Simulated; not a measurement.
**Zr3Si (model structure, started from the D03 type, Fm-3m, No. 225, 4 atoms in the cell): properties by level of theory**

```csv
level (code),equilibrium lattice constant a (Å),enthalpy of formation (eV/atom)
PBE,…,-0.174
PBEsol,…,-0.237
PBE-D3(BJ),6.733,-0.241
```

**Question.** Complete the blanks.

**Answer.** 
- PBE, equilibrium lattice constant a (Å): 6.826
- PBEsol, equilibrium lattice constant a (Å): 6.743

The program's density-functional and Hartree–Fock values are scalar-relativistic unless marked +SOC, with PAW data made under PBE.

A model structure was made by putting elements into a prototype or built by hand; it is no filed structure, need not be a known phase, and can be a saddle point held by its symmetry.
